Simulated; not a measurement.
Consider GaS in the beta-GaS type structure (space group P6_3/mmc, No. 194; layered, stacked along the Cartesian z axis).

```
CELL_PARAMETERS angstrom
      3.53420     0.00000     0.00000
     -1.76710     3.06071     0.00000
      0.00000     0.00000    15.03891
ATOMIC_POSITIONS crystal
  Ga 0.33333 0.66667 0.66956
  Ga 0.66667 0.33333 0.16956
  Ga 0.66667 0.33333 0.33044
  Ga 0.33333 0.66667 0.83044
  S  0.33333 0.66667 0.09695
  S  0.66667 0.33333 0.59695
  S  0.66667 0.33333 0.90305
  S  0.33333 0.66667 0.40305
```

Cartesian axes are those of the cell as printed.

The values are results of PBEsol-D3(BJ) (plane waves to 420 eV, PAW, scalar-relativistic without spin-orbit coupling), not measurements.

Strains are applied to the cell and any free atomic positions relax; under biaxial strain the out-of-plane vector relaxes too; under stress the whole cell relaxes.

One change was made to it. Results:

```csv
quantity,base,after
"valence-band top at Γ (three highest levels, from the VBM)","0.00, -1.45, -1.45 eV","0.00, -1.09, -1.09 eV"
gap character,"indirect, Γ → M","indirect, Γ → K"
volume per atom,20.33 Å³,19.71 Å³
```

Problem. Name the change that was made.
(A) uniaxial strain ε_zz = +5.02 %
(B) isotropic strain −5.24 %
(C) isotropic strain −0.65 %
(D) uniaxial stress, 5 GPa compression along x
(E) biaxial strain −2.05 %, plane normal [001], relaxed out of plane

Solution. E, biaxial strain −2.05 %, plane normal [001], relaxed out of plane. For comparison, the valence-band top at Γ in the other runs: isotropic strain −0.65 % gives 0.00, -1.41, -1.41 eV; uniaxial strain ε_zz = +5.02 % gives 0.00, -1.15, -1.15 eV; uniaxial stress, 5 GPa compression along x gives 0.00, -0.99, -1.08 eV; isotropic strain −5.24 % gives 0.00, -1.13, -1.13 eV.

Stability under load was not tested beyond the relaxation. k-point labels follow each cell's own Brillouin zone.

The program is a quantum-chemistry and plane-wave code.
